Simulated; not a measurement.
# Pressure series in hypothetical diamond V

Consider V in the diamond structure (space group Fd-3m, No. 227; a = 5.362 Å; ferromagnetic; a hypothetical phase, not in the database extracts checked).

Cell and atoms are relaxed at each pressure.

All numbers come from PBEsol, PAW, 420 eV (spin-orbit coupling left out).

Notes on the quantities. enthalpy: H = E + PV relative to the base's energy.

```json
[
 {"change": "base", "density": "4.39 g/cm³", "enthalpy": "–", "shortest interatomic distance": "4.388 bohr"},
 {"change": "pressure −2 GPa", "density": "4.25 g/cm³", "enthalpy": "-0.24 eV/atom", "shortest interatomic distance": "4.437 bohr"},
 {"change": "pressure −1 GPa", "density": "4.32 g/cm³", "enthalpy": "-0.12 eV/atom", "shortest interatomic distance": "4.411 bohr"},
 {"change": "pressure 0.3 GPa", "density": "4.41 g/cm³", "enthalpy": "+0.04 eV/atom", "shortest interatomic distance": "4.381 bohr"},
 {"change": "pressure 0.7 GPa", "density": "4.44 g/cm³", "enthalpy": "+0.08 eV/atom", "shortest interatomic distance": "4.372 bohr"},
 {"change": "pressure 1.5 GPa", "density": "4.49 g/cm³", "enthalpy": "+0.18 eV/atom", "shortest interatomic distance": "4.354 bohr"},
 {"change": "pressure 3 GPa", "density": "4.59 g/cm³", "enthalpy": "+0.35 eV/atom", "shortest interatomic distance": "4.322 bohr"},
 {"change": "pressure 5 GPa", "density": "…", "enthalpy": "+0.58 eV/atom", "shortest interatomic distance": "4.278 bohr"},
 {"change": "pressure 7.5 GPa", "density": "5.28 g/cm³", "enthalpy": "+0.81 eV/atom", "shortest interatomic distance": "4.126 bohr"},
 {"change": "pressure 10 GPa", "density": "…", "enthalpy": "+1.06 eV/atom", "shortest interatomic distance": "4.093 bohr"}
]
```

Problem. Fill in the withheld densities, using the shortest distances: the structure stays diamond-type throughout, but density doesn't change smoothly with pressure.

Solution. 
- pressure 5 GPa, density: 4.74 g/cm³
- pressure 10 GPa, density: 5.41 g/cm³

The magnetic state is the one reached from the starting moments; the real material's order can differ, and small cells can't hold many antiferromagnetic ones. Load acts through the strain it causes; cell and atoms are relaxed under it. No phonon test of stability was made. Competing high-pressure phases were not computed. Starting moments died away, wholly or in part, for pressure 7.5 GPa and pressure 10 GPa; another magnetic solution may exist. The jump in density between 5 and 7.5 GPa goes with this change of magnetic state and isn't ordinary compression. The pressure at which it shows up here needn't be where the two states' enthalpies cross, since a run can stay in the magnetic state beyond that point.
